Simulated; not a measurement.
The reference is NaCl in the rock salt structure (space group Fm-3m, No. 225; a = 5.6955 Å). Axes: x, y, z lie along the cube axes.

The values are results of an electronic-structure code, PBE, PAW, cutoff 420 eV, no SOC, not measurements.

Base values:

- Band gap: 5.00 eV
- Electron mass: 0.40 mₑ (at Γ)
- Pressure: 0.00 GPa

Perturbation: the cell is compressed by 0.50 % along z with no lateral relaxation; the atoms relax in the strained cell.

What does the calculation give for the band gap after the change?

The band gap increases by 0.017 eV (5.00 eV → 5.01 eV).

How does this affect the electron mass?

The electron mass stays 0.40 mₑ (at Γ).

Predict the new pressure.

The pressure (mean of the normal stresses, compression positive) goes from zero to 0.13 GPa.

Effective masses come from finite differences of ±0.01 Å⁻¹. Gaps are Kohn–Sham eigenvalue differences; semilocal functionals usually give less than the measured gap. Stability against distortions was not tested.
